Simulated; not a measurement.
## Hypothetical P6_3/mmc SnSe2: pressure series

Start from SnSe2 in the 2H-MoS2 type structure (space group P6_3/mmc, No. 194; a = 3.770 Å, c = 11.292 Å; a hypothetical phase, not in the database extracts checked; MoS2-like slabs stacked along the Cartesian z axis, but relaxed so close together that Se atoms of neighbouring slabs sit well inside van der Waals contact, so it does not compress like a van der Waals layered crystal).

Cell and atoms are relaxed at each pressure.

Method: PBEsol-D3(BJ), spin-orbit coupling left out.

Notes on the quantities. enthalpy: H = E + PV relative to the base's energy.

| case | shortest interatomic distance | enthalpy | c/a ratio |
|---|---|---|---|
| base | 2.779 Å | – | 2.995 |
| pressure −2 GPa | 2.802 Å | -0.29 eV/atom | 2.986 |
| pressure −1 GPa | (withheld) | -0.15 eV/atom | (withheld) |
| pressure 0.3 GPa | 2.776 Å | +0.04 eV/atom | 2.997 |
| pressure 0.7 GPa | 2.772 Å | +0.10 eV/atom | 2.999 |
| pressure 1.5 GPa | 2.765 Å | +0.21 eV/atom | 3.003 |
| pressure 3 GPa | 2.751 Å | +0.42 eV/atom | 3.011 |
| pressure 5 GPa | 2.735 Å | +0.70 eV/atom | 3.022 |
| pressure 7.5 GPa | 2.717 Å | +1.03 eV/atom | 3.038 |
| pressure 10 GPa | 2.701 Å | +1.36 eV/atom | 3.054 |

### Question
What belongs in the blanks?

### Answer

- pressure −1 GPa, shortest interatomic distance: 2.790 Å
- pressure −1 GPa, c/a ratio: 2.991

Load acts through the strain it causes; cell and atoms are relaxed under it. No phonon test of stability was made. Competing high-pressure phases were not computed. The final runs are not spin-polarised.
